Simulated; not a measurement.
Base system: TiO$_{2}$ in the anatase structure (space group I4_1/amd, No. 141; a = 3.798 Å, c = 9.704 Å). Axes: x, y, z lie along a, b, c of the conventional cell.

(Cell as relaxed with PBE.)

Levels (PAW, earlier PAW set): PBE (420 eV, without spin-orbit coupling); PBEsol (420 eV, spin-orbit coupling left out).

Each level relaxes its own structure.

```json
[
 {"base": "volume per atom", "PBE": "11.67 Å³", "PBEsol": "11.32 Å³"},
 {"base": "lattice parameter a", "PBE": "379.8 pm", "PBEsol": "377.0 pm"},
 {"base": "band gap", "PBE": "2.13 eV", "PBEsol": "2.11 eV"}
]
```

Now apply this change: compressive biaxial strain of 4.24 % in the plane normal to [001], as in epitaxy on a mismatched substrate; the out-of-plane cell vector and the atoms relax.

| quantity | PBE | PBEsol |
|---|---|---|
| band gap | 2.52 eV | (withheld) |
| shift of the gap caused by the change | +0.39 eV | (withheld) |
| out-of-plane strain | +7.12 % | (withheld) |
| mean in-plane stress (compression positive) | +10.7 GPa | (withheld) |

Task: What does PBEsol give?

Result: 
- band gap, PBEsol: 2.54 eV
- shift of the gap caused by the change, PBEsol: +0.43 eV
- out-of-plane strain, PBEsol: +7.35 %
- mean in-plane stress (compression positive), PBEsol: +11.3 GPa

PBE's band gap lies 0.027 eV below PBEsol's; PBE's shift of the gap caused by the change lies 0.045 eV below PBEsol's; PBE's out-of-plane strain lies 0.23 % below PBEsol's; PBE's in-plane stress lies 0.6 GPa below PBEsol's. Neither level is exact; PBEsol is the comparison here, not a measurement.

No phonon test of stability was made. All final runs are without spin polarisation.
